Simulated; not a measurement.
For layered BN stacked with B above B and N above ring centres (P6₃/mmc, No. 194, 4 atoms in the cell; start mp-629015), PBE (plane waves, PAW) gives:

- lattice constant a = 2.512 Å
- c axis length = 8.704 Å

### Question
What does HSE06 (PAW) give for the same quantities?

### Answer

- lattice constant a: 2.495 Å (drops by 0.7 %)
- lattice parameter c: 8.331 Å (shrinks by 4.3 %)

Changes are worked out from the printed values.

Unless a cell is named, each level is at its own relaxed cell (PBE 11.89, HSE06 11.23 Å³/atom).

Caveats: neither level has a dispersion correction, so the van der Waals attraction between the layers is missing and both values of c are far too long, in a shallow minimum; the relaxation could not lower the start's symmetry, so the cell can be a saddle point above a distorted one (PBE, HSE06). The program's density-functional and Hartree–Fock values are scalar-relativistic unless marked +SOC, with PAW data made under PBE.

A start named mp-… is a Materials Project structure, which need not be a measured phase.
